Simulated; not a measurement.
Σ57 (445) [1-10] symmetric tilt, annealed from start 1, in Si (diamond structure)

Prepared with modified Tersoff potential of Kumagai et al. (Si.tersoff.mod) run with LAMMPS: 40 ps at 1250 K, cooling over 40 ps and minimisation with the cell free along the normal, at the potential's lattice parameter; then scaled to the PBE one. Geometry as solved with PBE, support functions at accuracy medium on the grid of 420 eV (unnamed code).

Geometry partly relaxed: the largest remaining force component is 0.208 eV/Å.

```xyz
576
Lattice="29.20 0.00 0.00 0.00 15.47 0.00 0.00 0.00 26.30" Properties=species:S:1:pos:R:3 pbc="T T T"
Si    28.88     0.15     1.80
Si     3.10     2.08     1.83
Si     0.80     2.08     2.64
Si     0.58     2.09     5.07
Si     7.76     0.14    26.89
Si     6.57     0.14     2.60
Si     4.17     0.15     2.79
Si     3.89     0.16     5.21
Si     1.62     0.16     5.97
Si     1.37     0.16     8.40
Si     9.15     2.08    26.90
Si     9.99     2.05     2.81
Si     7.60     2.08     3.48
Si     7.24     2.11     5.75
Si     4.91     2.09     6.15
Si     4.65     2.10     8.53
Si     2.40     2.10     9.28
Si     2.25     2.11    11.68
Si    13.09    15.00    26.51
Si    13.35     0.33     3.43
Si    10.98     0.12     3.78
Si    10.62     0.14     6.17
Si     8.28     0.16     6.52
Si     7.96     0.14     8.79
Si     5.68     0.15     9.38
Si     5.52     0.17    11.73
Si     3.31     0.17    12.53
Si    16.38     2.09     2.17
Si    16.49     2.08     4.45
Si    14.18     2.12     4.71
Si    13.88     2.04     6.98
Si    11.57     2.09     7.17
Si    11.27     2.10     9.49
Si     8.95     2.07     9.61
Si     8.82     2.13    11.87
Si     6.60     2.08    12.57
Si    19.75     0.16     2.22
Si    19.72     0.17     4.56
Si    17.48     0.13     5.27
Si    17.16     0.15     7.60
Si    14.81     0.13     8.06
Si    14.45     0.13    10.45
Si    11.98     0.13    10.58
Si    10.18     0.24    12.25
Si    10.36    -0.02    14.54
Si    23.22     2.10     2.53
Si    23.12     2.10     4.89
Si    20.80     2.09     5.36
Si    20.55     2.09     7.68
Si    18.26     2.11     8.34
Si    17.97     2.13    10.67
Si    15.59     2.17    10.98
Si    16.08     0.95    14.49
Si    14.85    14.39    14.59
Si    26.61     0.16     2.61
Si    26.45     0.16     5.01
Si    24.18     0.17     5.76
Si    23.95     0.17     8.15
Si    21.60     0.19     8.60
Si    21.35     0.20    10.95
Si    19.03     0.23    11.62
Si    18.39    13.06    13.75
Si    27.52     2.10     5.86
Si    27.29     2.10     8.27
Si    25.04     2.10     9.02
Si    24.84     2.12    11.44
Si    22.47     2.16    11.60
Si    21.87     2.84    13.70
Si    28.32     0.17     9.20
Si    28.12     0.18    11.64
Si    25.86     0.19    12.45
Si     0.02     2.11    12.50
Si    15.29     1.03    25.59
Si    18.61     2.09     1.42
Si    22.11     0.16     1.75
Si    25.50     2.09     1.78
Si    28.89     4.02     1.79
Si     3.09     5.95     1.82
Si     0.79     5.96     2.64
Si     0.58     5.96     5.07
Si     7.79     4.03    26.87
Si     6.55     3.99     2.56
Si     4.15     4.01     2.78
Si     3.89     4.02     5.21
Si     1.61     4.03     5.97
Si     1.36     4.03     8.40
Si     9.24     5.99    26.91
Si     9.86     5.89     2.90
Si     7.52     5.92     3.51
Si     7.23     5.96     5.77
Si     4.89     5.96     6.17
Si     4.63     5.96     8.53
Si     2.39     5.96     9.29
Si     2.24     5.96    11.69
Si    12.48     1.58    27.63
Si    13.43     4.05     3.58
Si    11.03     3.99     3.73
Si    10.66     4.03     6.13
Si     8.31     4.03     6.54
Si     8.00     4.03     8.83
Si     5.71     4.03     9.38
Si     5.56     4.03    11.74
Si     3.34     4.03    12.52
Si    16.27     6.00     1.92
Si    16.46     5.99     4.26
Si    14.18     6.00     4.69
Si    13.90     5.98     6.95
Si    11.60     5.95     7.22
Si    11.34     5.93     9.58
Si     8.99     5.98     9.64
Si     8.78     6.07    11.89
Si     6.57     5.98    12.59
Si    19.74     4.04     2.22
Si    19.76     4.05     4.56
Si    17.50     4.07     5.17
Si    17.20     4.06     7.49
Si    14.85     4.01     7.77
Si    14.48     4.03    10.04
Si    12.08     3.96    10.82
Si    13.19     3.77    13.06
Si     9.98     4.11    12.26
Si    23.24     5.96     2.53
Si    23.13     5.97     4.89
Si    20.81     6.00     5.36
Si    20.57     6.00     7.69
Si    18.29     5.97     8.37
Si    18.02     5.96    10.71
Si    15.67     5.85    10.94
Si    15.26     2.71    13.19
Si    12.17     4.64    15.00
Si    26.62     4.02     2.60
Si    26.46     4.03     4.99
Si    24.21     4.03     5.73
Si    23.99     4.04     8.10
Si    21.63     4.04     8.41
Si    21.39     4.06    10.69
Si    19.12     4.03    11.52
Si    19.80     3.98    13.77
Si    27.52     5.97     5.87
Si    27.28     5.97     8.28
Si    25.02     5.97     9.03
Si    24.82     5.98    11.45
Si    22.43     5.96    11.63
Si    21.83     5.22    13.71
Si    28.31     4.03     9.20
Si    28.11     4.04    11.64
Si    25.85     4.05    12.45
Si     0.01     5.96    12.50
Si    15.01     3.98     1.74
Si    18.58     5.97     1.39
Si    22.10     4.04     1.73
Si    25.51     5.96     1.77
Si    28.88     7.89     1.80
Si     3.09     9.82     1.82
Si     0.79     9.82     2.64
Si     0.57     9.83     5.07
Si     7.74     7.86    26.87
Si     6.54     7.85     2.57
Si     4.14     7.88     2.79
Si     3.88     7.89     5.22
Si     1.61     7.89     5.98
Si     1.36     7.89     8.40
Si     9.18     9.77    26.86
Si     9.91     9.84     2.91
Si     7.53     9.79     3.47
Si     7.24     9.82     5.75
Si     4.90     9.82     6.15
Si     4.64     9.82     8.52
Si     2.39     9.83     9.28
Si     2.24     9.85    11.68
Si    11.07     8.21     1.02
Si    13.48     7.94     3.61
Si    11.05     7.84     3.63
Si    10.67     7.88     6.14
Si     8.32     7.89     6.51
Si     7.97     7.87     8.78
Si     5.69     7.89     9.37
Si     5.51     7.89    11.73
Si     3.30     7.90    12.52
Si    16.42     9.81     2.10
Si    16.47     9.84     4.40
Si    14.17     9.90     4.70
Si    13.89     9.83     6.97
Si    11.58     9.82     7.21
Si    11.30     9.78     9.56
Si     8.96     9.76     9.66
Si     8.64     9.97    11.90
Si     6.46     9.86    12.59
Si    19.77     7.88     2.18
Si    19.75     7.91     4.51
Si    17.51     7.89     5.16
Si    17.25     7.89     7.48
Si    14.93     7.90     7.87
Si    14.68     7.87    10.19
Si    12.36     7.88    10.54
Si     9.70     8.07    12.64
Si     9.97     7.73    14.88
Si    23.24     9.82     2.53
Si    23.13     9.84     4.89
Si    20.81     9.83     5.36
Si    20.56     9.83     7.69
Si    18.27     9.86     8.30
Si    17.97     9.87    10.62
Si    15.62     9.91    10.93
Si    14.86     6.73    14.67
Si    12.01     8.43    12.85
Si    26.61     7.89     2.62
Si    26.44     7.90     5.02
Si    24.17     7.90     5.77
Si    23.93     7.91     8.16
Si    21.58     7.92     8.64
Si    21.30     7.94    11.00
Si    18.95     7.94    11.64
Si    18.29     8.52    13.88
Si    27.51     9.83     5.87
Si    27.27     9.84     8.29
Si    25.01     9.84     9.05
Si    24.81     9.86    11.48
Si    22.42     9.92    11.67
Si    21.68    10.75    13.70
Si    28.31     7.90     9.20
Si    28.12     7.91    11.64
Si    25.85     7.91    12.45
Si     0.02     9.84    12.50
Si    14.93     8.00     1.69
Si    18.65     9.82     1.40
Si    22.13     7.89     1.72
Si    25.51     9.83     1.77
Si    28.88    11.76     1.79
Si     3.10    13.69     1.83
Si     0.80    13.69     2.64
Si     0.58    13.70     5.07
Si     7.80    11.79    26.87
Si     6.57    11.75     2.56
Si     4.16    11.75     2.78
Si     3.89    11.76     5.21
Si     1.61    11.76     5.97
Si     1.36    11.76     8.40
Si     9.20    13.70    26.90
Si     9.96    13.65     2.84
Si     7.58    13.67     3.50
Si     7.23    13.68     5.76
Si     4.90    13.69     6.16
Si     4.64    13.69     8.53
Si     2.40    13.70     9.28
Si     2.22    13.72    11.68
Si    12.34    13.02    27.52
Si    13.44    11.86     3.51
Si    11.04    11.75     3.77
Si    10.64    11.73     6.15
Si     8.30    11.75     6.54
Si     7.98    11.71     8.83
Si     5.69    11.75     9.38
Si     5.50    11.81    11.73
Si     3.30    11.80    12.53
Si    16.39    13.68     2.00
Si    16.45    13.72     4.32
Si    14.15    13.83     4.61
Si    13.87    13.76     6.90
Si    11.57    13.67     7.17
Si    11.28    13.61     9.50
Si     8.95    13.67     9.60
Si     8.81    13.84    11.85
Si     6.59    13.73    12.57
Si    19.78    11.75     2.23
Si    19.74    11.78     4.57
Si    17.48    11.80     5.20
Si    17.18    11.80     7.51
Si    14.82    11.81     7.82
Si    14.46    11.80    10.12
Si    12.02    11.68    10.82
Si     9.95    11.87    12.28
Si     9.92    11.71    14.59
Si    23.24    13.70     2.54
Si    23.13    13.70     4.89
Si    20.82    13.72     5.36
Si    20.57    13.75     7.67
Si    18.30    13.69     8.36
Si    17.99    13.76    10.68
Si    15.64    13.60    11.11
Si    15.12    10.50    13.12
Si    12.15    12.07    15.00
Si    26.61    11.76     2.60
Si    26.46    11.77     5.00
Si    24.20    11.77     5.74
Si    23.97    11.78     8.12
Si    21.61    11.79     8.44
Si    21.41    11.84    10.73
Si    19.12    11.77    11.55
Si    19.31    10.64    13.77
Si    27.52    13.70     5.87
Si    27.28    13.71     8.29
Si    25.02    13.71     9.05
Si    24.82    13.72    11.48
Si    22.43    13.72    11.71
Si    21.41    13.13    13.71
Si    28.31    11.77     9.20
Si    28.12    11.78    11.64
Si    25.86    11.79    12.45
Si     0.00    13.71    12.50
Si    15.10    11.72     1.70
Si    18.65    13.68     1.41
Si    22.13    11.76     1.73
Si    25.51    13.70     1.77
Si    28.96     0.15    25.66
Si     3.16     2.08    25.63
Si     0.88     2.08    24.82
Si     0.72     2.08    22.38
Si     6.63     0.14    24.85
Si     4.23     0.14    24.67
Si     4.02     0.14    22.23
Si     1.75     0.15    21.47
Si     1.50     0.15    19.05
Si     9.96     2.08    24.67
Si     7.64     2.07    23.94
Si     7.39     2.04    21.66
Si     5.04     2.07    21.29
Si     4.81     2.06    18.92
Si     2.55     2.08    18.16
Si     2.32     2.08    15.77
Si    15.06     0.12     1.59
Si    13.55     0.09    24.17
Si    11.10     0.17    23.83
Si    10.82     0.12    21.45
Si     8.49     0.12    20.86
Si     8.22     0.11    18.54
Si     5.88     0.13    18.07
Si     5.65     0.17    15.73
Si     3.41     0.17    14.93
Si    18.78     2.12    25.40
Si    16.95     2.02    23.71
Si    14.50     2.17    23.19
Si    14.18     2.08    20.87
Si    11.85     2.03    20.46
Si    11.57     1.96    18.08
Si     9.26     2.03    17.69
Si     9.19     1.94    15.38
Si     6.82     2.03    14.90
Si    20.05     0.17    25.00
Si    20.07     0.16    22.74
Si    17.76     0.13    22.50
Si    17.46     0.14    20.20
Si    15.13     0.10    20.06
Si    14.86     0.09    17.80
Si    12.59    -0.06    17.28
Si    12.49    14.47    15.08
Si    23.39     2.09    24.90
Si    23.36     2.09    22.55
Si    21.10     2.08    21.97
Si    20.82     2.08    19.70
Si    18.49     2.10    19.34
Si    18.23     2.09    17.02
Si    15.92     1.90    16.69
Si    18.31     0.02    13.90
Si    26.72     0.15    24.84
Si    26.62     0.15    22.44
Si    24.39     0.16    21.67
Si    24.15     0.16    19.30
Si    21.83     0.17    18.79
Si    21.58     0.17    16.48
Si    19.25     0.20    16.04
Si    27.68     2.09    21.58
Si    27.44     2.09    19.16
Si    25.19     2.10    18.40
Si    24.95     2.11    15.98
Si    22.59     2.16    15.75
Si    28.45     0.16    18.24
Si    28.21     0.16    15.80
Si    25.93     0.17    14.97
Si     0.08     2.10    14.94
Si    22.29     0.16    25.71
Si    25.62     2.09    25.69
Si    28.96     4.02    25.66
Si     3.16     5.95    25.62
Si     0.88     5.95    24.81
Si     0.72     5.95    22.38
Si     6.63     4.01    24.84
Si     4.23     4.01    24.67
Si     4.02     4.00    22.23
Si     1.75     4.01    21.47
Si     1.51     4.01    19.05
Si     9.94     5.95    24.63
Si     7.63     5.94    23.92
Si     7.39     5.92    21.63
Si     5.04     5.93    21.28
Si     4.80     5.93    18.91
Si     2.54     5.95    18.16
Si     2.34     5.94    15.76
Si    13.95     2.92    26.26
Si    13.40     3.98    24.23
Si    11.03     4.00    23.80
Si    10.79     3.95    21.43
Si     8.47     3.96    20.86
Si     8.20     3.95    18.57
Si     5.87     3.99    18.07
Si     5.67     3.95    15.72
Si     3.42     3.99    14.93
Si    18.78     5.97    25.38
Si    17.02     5.95    23.66
Si    14.56     5.95    23.53
Si    14.20     5.89    21.09
Si    11.86     5.90    20.61
Si    11.59     5.86    18.26
Si     9.25     5.88    17.79
Si     8.85     5.80    15.52
Si     6.60     5.95    14.93
Si    20.07     4.05    24.96
Si    20.04     4.02    22.68
Si    17.70     3.99    22.51
Si    17.43     4.02    20.20
Si    15.12     4.00    19.87
Si    14.86     3.93    17.50
Si    12.55     3.96    17.20
Si     9.99     4.00    14.58
Si    23.39     5.96    24.88
Si    23.34     5.95    22.52
Si    21.07     5.96    21.92
Si    20.77     5.99    19.64
Si    18.44     5.94    19.23
Si    18.13     5.96    16.87
Si    15.76     5.96    16.68
Si    15.19     5.09    13.08
Si    26.72     4.02    24.85
Si    26.64     4.02    22.46
Si    24.41     4.02    21.70
Si    24.17     4.03    19.33
Si    21.84     4.03    18.96
Si    21.55     4.05    16.70
Si    19.23     4.03    16.06
Si    27.68     5.95    21.57
Si    27.44     5.96    19.16
Si    25.19     5.96    18.39
Si    24.94     5.97    15.97
Si    22.57     5.94    15.74
Si    28.45     4.02    18.24
Si    28.20     4.03    15.80
Si    25.94     4.04    14.97
Si     0.10     5.95    14.94
Si    22.30     4.03    25.69
Si    25.62     5.96    25.67
Si    28.96     7.89    25.66
Si     3.16     9.82    25.62
Si     0.87     9.82    24.81
Si     0.71     9.82    22.37
Si     6.61     7.87    24.82
Si     4.21     7.88    24.65
Si     4.01     7.87    22.22
Si     1.75     7.88    21.46
Si     1.50     7.89    19.04
Si     9.95     9.82    24.61
Si     7.63     9.81    23.91
Si     7.38     9.80    21.62
Si     5.03     9.81    21.29
Si     4.80     9.81    18.92
Si     2.54     9.82    18.16
Si     2.32     9.83    15.77
Si    13.27     8.83    26.50
Si    13.42     7.97    24.26
Si    11.06     7.88    23.78
Si    10.77     7.85    21.43
Si     8.46     7.86    20.84
Si     8.19     7.85    18.54
Si     5.86     7.87    18.08
Si     5.59     7.89    15.74
Si     3.38     7.89    14.93
Si    18.76     9.84    25.37
Si    17.02     9.80    23.60
Si    14.59     9.81    23.29
Si    14.21     9.80    20.96
Si    11.85     9.76    20.53
Si    11.54     9.70    18.16
Si     9.22     9.81    17.77
Si     8.99     9.76    15.49
Si     6.69     9.80    14.92
Si    20.06     7.91    24.98
Si    20.08     7.88    22.72
Si    17.77     7.86    22.47
Si    17.44     7.87    20.18
Si    15.11     7.83    20.07
Si    14.83     7.81    17.79
Si    12.54     7.76    17.22
Si    12.42     7.05    14.92
Si    23.40     9.83    24.89
Si    23.37     9.82    22.54
Si    21.12     9.80    21.94
Si    20.81     9.80    19.67
Si    18.49     9.83    19.34
Si    18.19     9.82    17.03
Si    15.87     9.65    16.71
Si    15.97     8.82    14.48
Si    26.72     7.89    24.83
Si    26.62     7.89    22.43
Si    24.38     7.89    21.66
Si    24.13     7.90    19.27
Si    21.81     7.90    18.74
Si    21.51     7.93    16.41
Si    19.17     7.91    15.99
Si    27.67     9.82    21.56
Si    27.43     9.83    19.14
Si    25.16     9.84    18.37
Si    24.92     9.86    15.95
Si    22.53     9.92    15.69
Si    28.45     7.89    18.23
Si    28.21     7.90    15.79
Si    25.92     7.91    14.97
Si     0.09     9.84    14.94
Si    22.30     7.90    25.69
Si    25.62     9.83    25.68
Si    28.96    11.76    25.66
Si     3.16    13.68    25.63
Si     0.88    13.69    24.81
Si     0.72    13.69    22.38
Si     6.65    11.75    24.83
Si     4.24    11.75    24.67
Si     4.02    11.75    22.23
Si     1.75    11.75    21.47
Si     1.51    11.76    19.05
Si    10.01    13.69    24.66
Si     7.67    13.69    23.94
Si     7.40    13.68    21.65
Si     5.05    13.68    21.29
Si     4.80    13.68    18.92
Si     2.55    13.69    18.16
Si     2.34    13.70    15.77
Si    13.49    11.26    26.39
Si    13.49    11.71    24.13
Si    11.10    11.74    23.80
Si    10.77    11.68    21.45
Si     8.46    11.74    20.86
Si     8.19    11.76    18.56
Si     5.86    11.75    18.07
Si     5.66    11.76    15.73
Si     3.42    11.76    14.93
Si    18.78    13.69    25.39
Si    17.05    13.66    23.65
Si    14.64    13.63    23.35
Si    14.23    13.60    20.99
Si    11.86    13.61    20.64
Si    11.58    13.56    18.31
Si     9.28    13.66    17.71
Si     9.00    13.68    15.39
Si     6.69    13.71    14.92
Si    20.06    11.76    24.95
Si    20.08    11.75    22.67
Si    17.77    11.74    22.47
Si    17.44    11.75    20.18
Si    15.13    11.69    19.87
Si    14.84    11.65    17.52
Si    12.53    11.64    17.26
Si    12.80    10.70    13.11
Si    23.38    13.70    24.89
Si    23.34    13.70    22.53
Si    21.07    13.71    21.93
Si    20.77    13.73    19.65
Si    18.44    13.67    19.23
Si    18.10    13.75    16.87
Si    15.72    13.70    16.69
Si    15.97    12.73    13.30
Si    26.72    11.76    24.84
Si    26.62    11.76    22.44
Si    24.39    11.76    21.67
Si    24.14    11.77    19.30
Si    21.80    11.78    18.92
Si    21.54    11.83    16.64
Si    19.20    11.77    15.99
Si    27.67    13.69    21.57
Si    27.43    13.69    19.15
Si    25.17    13.70    18.37
Si    24.92    13.70    15.94
Si    22.55    13.70    15.65
Si    28.45    11.76    18.23
Si    28.21    11.77    15.80
Si    25.94    11.78    14.96
Si     0.10    13.70    14.94
Si    22.29    11.76    25.69
Si    25.61    13.69    25.67
```
